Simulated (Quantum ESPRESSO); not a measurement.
**Quantum ESPRESSO run on Sc (P6_3/mmc, 2 atoms in the cell): self-consistent single point**

Method: PBE, PseudoDojo standard norm-conserving (PBE) pseudopotentials (plane waves; Quantum ESPRESSO).

Input:

```fortran
&CONTROL
   calculation = 'scf',
   prefix = 'sc',
   outdir = './tmp',
   pseudo_dir = './',
   tprnfor = .true.,
   tstress = .true.,
/
&SYSTEM
   ibrav = 4,
   celldm(1) = 6.254993476,
   celldm(3) = 1.59214501414,
   nat = 2,
   ntyp = 1,
   ecutwfc = 80,
   occupations = 'smearing',
   smearing = 'fd',
   degauss = 0.0073499,
/
&ELECTRONS
   conv_thr = 1.0d-10,
   mixing_beta = 0.3,
/
ATOMIC_SPECIES
Sc    44.9559  Sc.upf
ATOMIC_POSITIONS {crystal}
Sc    0.333333333    0.666666667    0.250000000
Sc    0.666666667    0.333333333    0.750000000
K_POINTS {automatic}
11 11 6  0 0 0
```

Output, abridged:

```
     G-vector sticks info
     --------------------
     sticks:   dense  smooth     PW     G-vecs:    dense   smooth      PW
     Sum         859     859    253                32631    32631    5155

     bravais-lattice index     =            4
     lattice parameter (alat)  =       6.2550  a.u.
     unit-cell volume          =     337.4379 (a.u.)^3
     number of atoms/cell      =            2
     number of atomic types    =            1
     number of electrons       =        22.00
     number of Kohn-Sham states=           15
     kinetic-energy cutoff     =      80.0000  Ry
     charge density cutoff     =     320.0000  Ry
     scf convergence threshold =      1.0E-10
     mixing beta               =       0.3000
     number of iterations used =            8  plain     mixing
     Exchange-correlation= PBE
                           (   1   4   3   4   0   0   0)

     crystal axes: (cart. coord. in units of alat)
               a(1) = (   1.000000   0.000000   0.000000 )
               a(2) = (  -0.500000   0.866025   0.000000 )
               a(3) = (   0.000000   0.000000   1.592145 )

     reciprocal axes: (cart. coord. in units 2 pi/alat)
               b(1) = (  1.000000  0.577350 -0.000000 )
               b(2) = (  0.000000  1.154701  0.000000 )
               b(3) = (  0.000000 -0.000000  0.628083 )

     ./Sc.upf
     Pseudo is Norm-conserving + core correction, Zval = 11.0
     Using radial grid of 1662 points,  6 beta functions with:

     atomic species   valence    mass     pseudopotential
     Sc               11.00    44.95590     Sc( 1.00)

     24 Sym. Ops., with inversion, found (12 have fractional translation)

   Cartesian axes

     site n.     atom                  positions (alat units)
         1        Sc     tau(   1) = (  -0.0000000   0.5773503   0.3980363  )
         2        Sc     tau(   2) = (   0.5000000   0.2886751   1.1941088  )

     number of k points=    64  Fermi-Dirac smearing, width (Ry)=  0.0073
                       cart. coord. in units 2pi/alat
        k(    1) = (   0.0000000   0.0000000   0.0000000), wk =   0.0027548
        k(    2) = (   0.0000000   0.0000000   0.1046806), wk =   0.0055096
        k(    3) = (   0.0000000   0.0000000   0.2093612), wk =   0.0055096
   [... 61 lines left out ...]

     Dense  grid:    32631 G-vectors     FFT dimensions: (  36,  36,  60)

     Initial potential from superposition of free atoms

     starting charge      21.9947, renormalised to      22.0000

     Self-consistent Calculation

     iteration #  1     ecut=    80.00 Ry     beta= 0.30
     Davidson diagonalization with overlap
     ethr =  1.00E-02,  avg # of iterations =  3.0

     Threshold (ethr) on eigenvalues was too large:
     Diagonalizing with lowered threshold

     Davidson diagonalization with overlap
     ethr =  3.05E-05,  avg # of iterations =  6.5

     total energy              =    -193.58216102 Ry
     estimated scf accuracy    <       0.02405742 Ry

     iteration #  2     ecut=    80.00 Ry     beta= 0.30
     Davidson diagonalization with overlap
     ethr =  1.09E-04,  avg # of iterations =  1.9

     total energy              =    -193.58146717 Ry
     estimated scf accuracy    <       0.00570116 Ry

     iteration #  3     ecut=    80.00 Ry     beta= 0.30
     Davidson diagonalization with overlap
     ethr =  2.59E-05,  avg # of iterations =  3.8

     total energy              =    -193.58281787 Ry
     estimated scf accuracy    <       0.00056529 Ry

   [... 6 blocks of this kind left out ...]

     iteration # 10     ecut=    80.00 Ry     beta= 0.30
     Davidson diagonalization with overlap
     ethr =  4.21E-10,  avg # of iterations =  4.7

     total energy              =    -193.58289001 Ry
     estimated scf accuracy    <       0.00000002 Ry

     iteration # 11     ecut=    80.00 Ry     beta= 0.30
     Davidson diagonalization with overlap
     ethr =  7.02E-11,  avg # of iterations =  4.4

     End of self-consistent calculation

          k = 0.0000 0.0000 0.0000 (  4055 PWs)   bands (ev):

   -40.3745 -40.3133 -19.1802 -18.8524 -18.8524 -18.7957 -18.7957 -18.7845
     3.9865   7.4346   9.5056  10.6858  10.6858  10.8009  11.0948

          k = 0.0000 0.0000 0.1047 (  4061 PWs)   bands (ev):

   -40.3704 -40.3174 -19.1545 -18.8486 -18.8486 -18.8119 -18.7995 -18.7995
     4.1657   7.1426   9.4970  10.6194  10.6194  10.6837  10.9987

   [... 62 blocks of this kind left out ...]

     the Fermi energy is     9.0901 ev

!    total energy              =    -193.58289002 Ry
     estimated scf accuracy    <          3.6E-11 Ry
     smearing contrib. (-TS)   =      -0.00952793 Ry
     internal energy E=F+TS    =    -193.57336209 Ry

     The total energy is F=E-TS. E is the sum of the following terms:
     one-electron contribution =     -77.17369850 Ry
     hartree contribution      =      42.41349935 Ry
     xc contribution           =     -32.33752284 Ry
     ewald contribution        =    -126.47564010 Ry

     convergence has been achieved in  11 iterations

     Forces acting on atoms (cartesian axes, Ry/au):

     atom    1 type  1   force =     0.00000000    0.00000000    0.00000000
     atom    2 type  1   force =     0.00000000    0.00000000    0.00000000

     Total force =     0.000000     Total SCF correction =     0.000000

          total   stress  (Ry/bohr**3)                   (kbar)     P=       -5.45
  -0.00000816   0.00000000   0.00000000           -1.20        0.00        0.00
   0.00000000  -0.00000816   0.00000000            0.00       -1.20        0.00
   0.00000000   0.00000000  -0.00009485            0.00        0.00      -13.95

   JOB DONE.
```

The run converged in 11 iterations.

The starting cell has typed, rounded lattice constants, without a prior relaxation at this level.

Cost on one core of a shared machine: roughly 40 s.
